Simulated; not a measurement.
Given:

```yaml
crystal:
  lattice:
    - [3.53243, 0.00000, 0.00000]
    - [0.00000, 3.53243, 0.00000]
    - [1.76621, -1.76621, 2.56799]
  atoms:
    - { symbol: Hf, position: [0.00000, 0.00000, 0.00000] }
    - { symbol: O, position: [0.75000, 0.75000, 0.50000] }
    - { symbol: O, position: [0.25000, 0.25000, 0.50000] }
```

No spin polarisation.

Level of theory: PBE, PAW, 420 eV (no SOC). Γ-centred 11×11×11 mesh, Fermi–Dirac width 0.05 eV.

Predict the smallest direct gap, gap character and band gap.

The smallest direct gap is 3.69 eV and the gap character comes out as indirect, X → Γ. The band gap comes out as 3.62 eV.

With Hf present, leaving out spin-orbit coupling can change the band edges. The cells carry an imposed strain or load. No phonon test of stability was made. The cell was made from HfO$_{2}$ in the fluorite structure (space group Fm-3m, No. 225) by this change: biaxial strain −2.00 %, plane normal [001], relaxed out of plane. This is not the structure that HfO2 has at room temperature and ambient pressure.
